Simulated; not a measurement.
## Response to strain in ZnS

Base system: ZnS in the zinc blende structure (space group F-43m, No. 216; a = 5.443 Å). Axes: x, y, z lie along the cube axes.

Strains are applied to the cell and any free atomic positions relax; under biaxial strain the out-of-plane vector relaxes too; under stress the whole cell relaxes.

Levels (PAW, earlier PAW set): PBE (420 eV, scalar-relativistic without spin-orbit coupling); r2SCAN (500 eV, no spin-orbit coupling).

The base cell above is that of PBE; each level relaxes its own structures.

```csv
case,"band gap, PBE","band gap, r2SCAN"
"biaxial strain −1.25 %, plane normal [001], relaxed out of plane",2.02 eV,[?]
isotropic strain +1.88 %,1.78 eV,2.44 eV
uniaxial strain ε_xx = −0.38 %,2.02 eV,[?]
uniaxial strain ε_yy = +0.56 %,1.98 eV,2.66 eV
"uniaxial stress, 1 GPa compression along z",1.97 eV,2.66 eV
```

Task: Complete the table.

Result: 
- biaxial strain −1.25 %, plane normal [001], relaxed out of plane, band gap, r2SCAN: 2.71 eV
- uniaxial strain ε_xx = −0.38 %, band gap, r2SCAN: 2.71 eV

PBE lies below r2SCAN in every row, by about 0.7 eV. Near ties aside, they put the cases in the same order.

Gaps are Kohn–Sham eigenvalue differences; semilocal functionals usually give less than the measured gap. Stability under load was not tested beyond the relaxation.
